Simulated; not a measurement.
Input:

```xyz
10
Lattice="4.9623 0.0000 0.0000 0.0000 4.9623 0.0000 0.0000 0.0000 29.0355" Properties=species:S:1:pos:R:3 pbc="T T T"
Rb     1.2406    -1.2406     7.5484
Br     3.7217     1.2406     7.4982
Rb     3.7217    -3.7217    10.9997
Br     6.2029    -1.2406    11.0098
Rb     6.2029    -6.2029    14.5177
Br     8.6840    -3.7217    14.5177
Rb     8.6840    -8.6840    18.0357
Br    11.1652    -6.2029    18.0257
Rb    11.1652   -11.1652    21.4871
Br    13.6463    -8.6840    21.5373
```

No spin polarisation.

All numbers come from plane-wave PAW DFT at the PBE level (unnamed code 420 eV), no spin-orbit coupling. Γ-centred 7×7×1 mesh, Fermi–Dirac width 0.05 eV. The cell is a slab with vacuum along z.

Question: What is the computed band gap?

Answer: 4.17 eV.

Question: What is the computed gap character?

Answer: Direct at Γ.

Question: What layer's space group (with vacuum) does the calculation give?

Answer: P4/mmm (No. 123).

Whether these cells are dynamically stable was not tested. The cell was made from RbBr in the rock salt structure (space group Fm-3m, No. 225) by this change: a free-standing slab of 5 layers (10 atoms, 2 a layer) is cut normal to the z axis, with 15 Å of vacuum and the in-plane cell held at bulk.
